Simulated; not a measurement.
Rock-salt CdS (model structure) (like a known high-pressure phase)

Calculation: PBEsol (PAW).

Run with plane-wave cutoff 500 eV, 12×12×12 k mesh, Fermi–Dirac smearing 0.05 eV, scalar-relativistic PAW data made under PBE.

Cell (relaxed at this level):

```cif
data_CdS
_chemical_formula_sum 'Cd1 S1'
_space_group_name_H-M_alt 'P 1'
_space_group_IT_number 1
_cell_length_a 3.81650
_cell_length_b 3.81650
_cell_length_c 3.81650
_cell_angle_alpha 60.000
_cell_angle_beta 60.000
_cell_angle_gamma 60.000
loop_
_space_group_symop_operation_xyz
  'x, y, z'
loop_
_atom_site_label
_atom_site_type_symbol
_atom_site_fract_x
_atom_site_fract_y
_atom_site_fract_z
_atom_site_occupancy
Cd1 Cd 0.00000 0.00000 0.00000 1
S1 S 0.50000 0.50000 0.50000 1
```

```
Item              Value
--------  -------------
band gap  zero (no gap)
```

Spin–orbit coupling is not included.

Static lattice: no zero-point or thermal effects.

It cost about 22 core-seconds (a rough figure) of CPU time.

A model structure was made by putting elements into a prototype or built by hand; it is no filed structure, need not be a known phase, and can be a saddle point held by its symmetry.

The program is an electronic-structure code.
